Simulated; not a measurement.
A bare W wire along [100], 45 atoms a period, stretched and compressed along its axis from its relaxed period of 3.125 Å, atoms relaxed at each length.

Computed with PBE (plane waves to 420 eV, PAW). Mesh 1×1×20. No spin polarisation, so a magnetic state wasn't tested. Periodic along z alone, with about 11 Å of vacuum beside it. An idealised model, cut from the bulk lattice. It keeps the symmetry and period of its start, so it need not be a minimum against all distortions. Values not marked SOC lack spin–orbit coupling. Buckling under compression is shut out by symmetry and the short period. Energies are free energies at a Fermi–Dirac width of 0.05 eV, from the unstrained cell.

```csv
strain (%),energy (meV a period),axial force (nN)
-3.0,+709,-25.46
-1.5,+169,-11.75
0.0,0,+0.01
+1.5,+162,+11.12
+3.0,+643,+21.59
+6.0,+2430,+38.57
```

The slope of the force at zero strain is 760 nN.
